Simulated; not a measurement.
Step 1 of the relaxation of Ce on the Al site in zinc-blende AlN, charge 0: positions (Å) and forces (eV/Å). The numbers are results of PBE, PAW (plane waves to 420 eV), not measurements. 2×2×2 shifted k-points, spin-polarised from a moment of 1 μB. The relaxation began from the geometry relaxed at the charge before, with small random moves. Other starts of this defect can end lower.

```
64
Lattice="8.8062 0.0000 0.0000 0.0000 0.0000 -8.8062 0.0000 8.8062 0.0000" Properties=species:S:1:pos:R:3:forces:R:3 pbc="T T T"
Ce    -0.0134     0.0305    -0.0045    0.6265   -0.5898    0.2090
Al     0.0072     2.2938    -2.2750   -0.7419   -0.8348    0.4029
Al     2.2462     2.2713    -0.0191   -0.2159   -0.5297    0.9190
Al     2.2734    -0.0045    -2.2970   -0.9975   -0.3225    1.1522
N      1.0755     3.2759    -1.1162    0.6372    0.8803    0.2533
N      1.0673     1.1081    -3.2819    0.8046    0.0282   -0.5220
N      3.2708     1.0878    -1.0735    0.6003    0.2170   -0.7441
N      3.3096     3.3010    -3.3022   -0.0382   -0.0179    0.0275
Al    -0.0036     4.4055     0.0039    0.0702   -0.2437   -0.0371
Al    -0.0248     6.5344    -2.2775    0.5957    0.5081    0.5183
Al     2.2633     6.5088    -0.0236   -0.6990    1.1951    0.1450
Al     2.2150     4.3972    -2.2159   -0.1894    0.0353    0.0866
N      1.2209     7.5358    -1.2566    0.8967   -0.3819   -0.6445
N      1.1168     5.4689    -3.3313   -0.1281   -0.1289   -0.0440
N      3.3299     5.4710    -1.1073    0.2825   -0.3966   -0.3085
N      3.3278     7.6891    -3.3247    0.3680   -0.0717   -0.2780
Al    -0.0003     0.0018    -4.3960   -0.0038   -0.1739   -0.3592
Al     0.0276     2.2793    -6.5636    0.1044   -0.6293    0.3060
Al     2.2136     2.2076    -4.3986   -0.2913    0.0178    0.0164
Al     2.2934     0.0289    -6.5383   -0.8129   -0.7160   -0.5008
N      1.1200     3.3321    -5.4717    0.0870    0.2526    0.1426
N      1.2576     1.2451    -7.5162    0.8401    0.8455   -0.0912
N      3.3320     1.1132    -5.4662    0.2489    0.1837    0.3115
N      3.3332     3.3305    -7.6832   -0.1502    0.1355   -0.3031
Al    -0.0043     4.3989    -4.3981    0.1314    0.0324   -0.1842
Al     0.0029     6.5062    -6.5476   -0.5078    1.1921   -0.0788
Al     2.2165     6.5869    -4.4060   -0.2043    0.0767    0.0477
Al     2.2158     4.4087    -6.5941   -0.2288   -0.0136   -0.0235
N      1.1087     7.6695    -5.5064    0.1709    0.4524    0.2605
N      1.0657     5.5175    -7.7092    0.9032   -0.7160   -0.0624
N      3.3040     5.4969    -5.4941    0.1005   -0.1037   -0.0330
N      3.3246     7.6839    -7.7086   -0.2133    0.0760    0.0596
Al     4.4068     0.0014    -0.0001    0.1735   -0.2018    0.1140
Al     4.4004     2.2114    -2.2056    0.0074   -0.2198    0.1846
Al     6.5543     2.2949     0.0074    0.2518   -0.6807   -0.0603
Al     6.5681     0.0279    -2.2527   -0.0492    0.1909    0.4079
N      5.4791     3.3273    -1.1104   -0.2306    0.3325   -0.0336
N      5.4791     1.1166    -3.3282   -0.1995    0.0059    0.0069
N      7.5647     1.2817    -1.2349   -0.8888    0.8290   -0.9583
N      7.6920     3.3293    -3.3338   -0.1398    0.3207   -0.0849
Al     4.4058     4.4033     0.0072    0.0517   -0.0581    0.0282
Al     4.4123     6.5925    -2.2078    0.0144    0.1237    0.0688
Al     6.5667     6.5338    -0.0138    0.2375    0.4808    0.8561
Al     6.5971     4.4093    -2.2109   -0.0575   -0.2691   -0.0226
N      5.5406     7.6859    -1.1061   -0.5723    0.3419   -0.0960
N      5.5004     5.4996    -3.3071   -0.0283   -0.0852    0.1051
N      7.7148     5.4744    -1.0996   -0.3223    0.0579   -0.2562
N      7.6799     7.7281    -3.2854    0.2664   -0.4880   -0.4800
Al     4.4005     0.0029    -4.4017    0.3413   -0.2133   -0.0071
Al     4.4033     2.2095    -6.5890   -0.0363    0.0575   -0.0164
Al     6.5958     2.2159    -4.4027    0.2316   -0.2574   -0.1572
Al     6.5690     0.0024    -6.5570   -0.1018   -0.0319    0.1882
N      5.4997     3.2992    -5.4952   -0.0599    0.0829   -0.0032
N      5.4943     1.1276    -7.6890    0.0715   -0.1675   -0.2343
N      7.7350     1.1193    -5.5131   -0.4704    0.0128    0.3312
N      7.7293     3.3032    -7.6771   -0.4695    0.4384   -0.3373
Al     4.4057     4.3996    -4.4044   -0.0141    0.0005    0.0210
Al     4.3976     6.5862    -6.5877    0.2119    0.2176   -0.0997
Al     6.5945     6.5942    -4.3913   -0.0264    0.2974   -0.2529
Al     6.5902     4.3930    -6.5866    0.1093    0.2079   -0.0100
N      5.4748     7.6883    -5.4767   -0.0450    0.2053    0.1650
N      5.4721     5.4776    -7.6871    0.2136   -0.2449   -0.1520
N      7.6909     5.4772    -5.4683   -0.0916   -0.3084    0.1906
N      7.5590     7.5773    -7.5256   -0.4242   -1.2360   -0.0494
```

The cell's energy here lies 0.54 eV above the relaxed end, reached after 4 steps.
